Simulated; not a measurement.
Consider BN in the h-BN type structure (space group P6_3/mmc, No. 194; a = 2.5005 Å, c = 6.4112 Å; layered, stacked along the Cartesian z axis). Axes: x lies along a and z along c of the hexagonal cell.

Computed with PBEsol-D3(BJ)/PAW, spin-orbit coupling left out.

For the base:

- Gap character: indirect, k = (0.267, 1/3, 0) in the run's primitive reciprocal basis → M

One thing is altered: biaxial strain −0.31 %, plane normal [001], relaxed out of plane (Cartesian); in-plane vectors clamped, the third vector and the atoms free.

**Question.** Estimate the effect on the out-of-plane strain and gap character.

**Answer.** The out-of-plane strain is close to zero (+0.02 %, too small to resolve well from the relaxation's residual stress); the gap character stays the same, indirect from near K → M. The highest sampled valence point moves to K–Γ (9 % along), but such a shift between neighbouring k-points near K is within the sampling.

Gaps are read on the SCF mesh and a high-symmetry path. Stability against distortions was not tested.
